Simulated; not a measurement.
# Harmonic thermodynamics of wurtzite BN

Per mole of formula units at the relaxed static volume; finite displacements on a 8×8×4 mesh, PBEsol, k mesh 16×16×8; sums on an interpolated 16×16×8 mesh. The cell is a database entry relaxed within its symmetry; it need not be the phase found at ambient conditions. Dynamical quadrupoles are not included in the interpolation of the phonons between the solved wave vectors. Zero-point energy 30.33 kJ/mol.

| T (K) | F_vib (kJ/mol) | S (J/mol/K) | C_V (J/mol/K) |
|---|---|---|---|
| 100 | 30.32 | 0.2 | 0.8 |
| 150 | 30.29 | 0.9 | 3.1 |
| 200 | 30.22 | 2.3 | 6.9 |
| 250 | 30.05 | 4.3 | 11.5 |
| 300 | 29.77 | 6.9 | 16.4 |
| 400 | ___ | ___ | ___ |
| 600 | 25.00 | 25.1 | 35.5 |
| 800 | 18.84 | 36.2 | 40.9 |
| 1000 | 10.63 | 45.7 | 43.9 |

Problem. Fill in the missing entries.

Solution. 
- 400, F_vib (kJ/mol): 28.80
- 400, S (J/mol/K): 12.8
- 400, C_V (J/mol/K): 24.8

Whether this phase is the stable one at each condition was not tested.

The PAW data sets were generated under PBE and serve the other functionals too.
